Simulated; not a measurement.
# ZnS (wurtzite type) under epitaxial strain on (0001)

In-plane vectors held, the normal and the atoms relaxed at PBE; strains carry about 0.1 % of mesh error. Materials are held in the type named, stable or not.

Values marked by level come from PBE (plane waves to 420 eV, PAW); r2SCAN (plane waves to 500 eV, PAW); PBE with spin-orbit coupling (plane waves to 420 eV, PAW); HSE06 (plane waves to 420 eV, PAW); HSE06 with spin-orbit coupling (plane waves to 420 eV, PAW). Geometries and values that name no level are of the first. Values not marked SOC have no spin–orbit coupling; PBE gaps are too small against experiment. HSE06 ran on meshes of its own (6×6×3, 6×6×4); its edges and gaps are taken over the mesh and over extra points off it, mostly where PBE has its edges.

```tsv
in-plane lattice of	strain a1 (%)	strain a2 (%)	strain along the normal (%)	PBE gap (eV)	HSE06 gap (eV)	HSE06+SOC gap (eV)
ZnS -3 %	-3.00	-3.00	+1.79	2.07	3.29	3.26
ZnS +1 %	+1.00	+1.00	-0.53	2.05	3.26	3.23
CdS -2 %	+6.96	+6.96	-3.65	1.54	2.69	2.68
CdS -1 %	+8.05	+8.05	-4.19	1.47	2.61	2.60
CdS	+9.14	+9.14	-4.74	1.41	2.53	2.52
CdS +2 %	+11.32	+11.32	-5.84	1.31	2.40	2.39
CdS +3 %	+12.41	+12.41	-6.42	1.27	2.35	2.34
```
